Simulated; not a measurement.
Results of r²SCAN (plane waves, PAW) for RuIn3 (P4₂/mnm, No. 136, 16 atoms in the cell; start mp-607450).

Numerical settings: plane-wave cutoff 560 eV, 6×6×6 k mesh, Fermi–Dirac smearing 0.01 eV, no spin polarisation, scalar-relativistic PAW data made under PBE.

Cell (relaxed with PBEsol):

```xyz
16
Lattice="6.9832 0.0000 0.0000 0.0000 6.9832 0.0000 0.0000 0.0000 7.2334" Properties=species:S:1:pos:R:3 pbc="T T T"
In     1.0911     1.0911     1.8999
In     5.8920     5.8920     5.3335
In     2.4005     4.5827     5.5166
In     4.5827     2.4005     1.7168
In     5.8920     5.8920     1.8999
In     1.0911     1.0911     5.3335
In     4.5827     2.4005     5.5166
In     2.4005     4.5827     1.7168
In     3.4916     0.0000     0.0000
In     3.4916     0.0000     3.6167
In     0.0000     3.4916     3.6167
In     0.0000     3.4916     0.0000
Ru     4.5663     4.5663     0.0000
Ru     2.4169     2.4169     0.0000
Ru     5.9085     1.0747     3.6167
Ru     1.0747     5.9085     3.6167
```

Problem. Estimate the band gap, smallest direct gap on the k points sampled and Γ–Γ gap that the calculation returns.

Solution. 
- band gap: 0.32 eV
- smallest direct gap on the k points sampled: 0.78 eV
- Γ–Γ gap: 1.15 eV

Note: cell and atoms aren't relaxed at this level (largest force component 0.11 eV/Å, pressure 1.9 GPa).

Spin–orbit coupling is not included.

Static lattice: no zero-point or thermal effects.

The result took around 12 core-minutes (rough).

A start named mp-… is a Materials Project structure, which need not be a measured phase.

The program is a first-principles code.
